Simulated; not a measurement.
System: GeSb2Te4 (R-3m, No. 166, 7 atoms in the cell; start mp-1224370). Method: HSE06 (PAW).

Output (set-up and result lines):

```
WARN output.stress: scf.exx.energy_threshold = 1e-6 eV is looser than the 7e-8 eV advised for a stress under a hybrid functional (1e-8 eV for each atom of the …
Crystal: 7 atoms, lattice volume = 201.871 Å³
Basis set: ecut = 460 eV, 4545 PW (Γ), FFT grids on a1−a3, a2−a3, a3, exchange–correlation on 60×60×192 points (8 copies of the dense FFT grid, shifted against one another)
Bands: 65, of which v1, the nominal top of the filled ones, is band 54 counted from 1 (53 counted from 0)
Symmetry: 12 space group operations
Space group: R-3m (ITA 166), of the structure as read, at distance tolerance 5.9e-5 Å
k-points: 65 of 512
SCF iter   1: F=—  HF=-45183.660504 eV  |F-HF|=—  |Δ(HF+E_count)|=         —  Δρ=2.28e-3  dr2=8.14e-2
SCF iter   2: F=—  HF=-45183.657454 eV  |F-HF|=—  |Δ(HF+E_count)|=   3.05e-3  Δρ=1.31e-3  dr2=3.19e-2
  ...
SCF 1 converged in 11 iterations: F = -45183.655013 eV  dr2 = 3.67e-10
Crystal: 7 atoms, lattice volume = 201.871 Å³
Initial density: handed on by an earlier stage of this run
Crystal: 7 atoms, lattice volume = 201.871 Å³
Crystal: 7 atoms, lattice volume = 201.871 Å³
SCF iter   2: F=—  HF=-45210.182084 eV  |F-HF|=—  |Δ(HF+E_count)|=  4.37e-11  Δρ=4.80e-7  dr2=4.63e-10
SCF iter   3: F=-45210.182084 eV  HF=-45210.182084 eV  |F-HF|=4.37e-11  |Δ(HF+E_count)|=  8.73e-11  Δρ=1.84e-7  dr2=1.20e-10
SCF 4 converged in 3 iterations: F = -45210.182084 eV  dr2 = 1.20e-10
Free energy (F): -45210.182084 eV
Internal energy: -45210.163602 eV  (E = F + TS)
E sigma→0 (E₀):  -45210.172843 eV
Fermi energy:    10.144808 eV
--- Forces (eV/Å), atoms counted from 1 ---
  atom   1  Ge    -0.00000000     0.00000000    -0.00000000
  atom   2  Sb     0.00000000    -0.00000000    -0.16570838
  atom   3  Sb    -0.00000000     0.00000000     0.16570838
  atom   4  Te    -0.00000000     0.00000000     0.19116597
  atom   5  Te     0.00000000    -0.00000000    -0.19116597
  atom   6  Te    -0.00000000     0.00000000     0.00653523
  atom   7  Te     0.00000000    -0.00000000    -0.00653523
--- Stress (GPa, compression-positive) ---
        0.720842       0.000000      -0.000000
        0.000000       0.720842       0.000000
       -0.000000       0.000000       0.761616
  P = ⅓ Tr σ = 0.7344 GPa (7.344 kbar)
```

Question: Write an input file that could have produced this run (the log leaves some choices open).

Answer: One answer among several that fit: 
Input:
```yaml
crystal:
  lattice:
    - [2.1231547884, 1.2258041515, 12.9276598546]
    - [-2.1231547884, 1.2258041515, 12.9276598546]
    - [0.0, -2.4516078143, 12.9276599009]
  atoms:
    - { symbol: Ge, position: [0.0, 0.0, 0.0] }
    - { symbol: Sb, position: [0.1415744527, 0.1415744527, 0.1415744527] }
    - { symbol: Sb, position: [0.8584255473, 0.8584255473, 0.8584255473] }
    - { symbol: Te, position: [0.4296062586, 0.4296062586, 0.4296062586] }
    - { symbol: Te, position: [0.5703937414, 0.5703937414, 0.5703937414] }
    - { symbol: Te, position: [0.2919163245, 0.2919163245, 0.2919163245] }
    - { symbol: Te, position: [0.7080836755, 0.7080836755, 0.7080836755] }
basis:
  ecutwfc: 460
  ecutrho_ratio: 4
  xc_grid: 2
kpoints:
  mp_grid: { grid: [8, 8, 8] }
hamiltonian:
  xc: hse06
  dispersion: none
  pseudopotentials: { kind: paw }
scf:
  occupations: { method: fermi_dirac, width: 0.05 }
  convergence: { dr2_threshold: 0.0000000007 }
output:
  forces: true
  stress: true
  eigenvalues: true
```

The PAW data were made under PBE.

Note: this run has no gap on its k-mesh (the bands overlap by 0.52 eV). Note: cell and atoms aren't relaxed at this level (largest force component 0.19 eV/Å, pressure 0.7 GPa).

The start is a hypothetical Materials Project structure: its layers run Te–Ge–Te, Te–Sb–Sb–Te, with Sb next to Sb, whereas in known GeSb2Te4 cation and Te layers alternate within blocks of seven layers.
